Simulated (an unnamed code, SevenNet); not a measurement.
## Volume per atom of SiO2 (coesite, C2/c, No. 15) at several levels of theory

No measured value is used here.

| level (code) | value (Å³/atom) |
|---|---|
| LDA (unnamed code) | 11.21 |
| PBE (unnamed code) | 11.90 |
| PBEsol (unnamed code) | 11.58 |
| PBE-D3(BJ) (unnamed code) | 11.59 |
| PBE-D4 (unnamed code) | 11.64 |
| r²SCAN (unnamed code) | 11.46 |
| r²SCAN-D4 (unnamed code) | 11.36 |
| r²SCAN+rVV10 (unnamed code) | 11.32 |

LDA, PBE, PBEsol, PBE-D3(BJ), PBE-D4, r²SCAN, r²SCAN-D4, r²SCAN+rVV10: the relaxation could not lower the start's symmetry, so the cell can be a saddle point above a distorted one. The unnamed code's density-functional and Hartree–Fock values are scalar-relativistic unless marked +SOC, with PAW data made under PBE.

The unnamed code is a program for electronic structure.
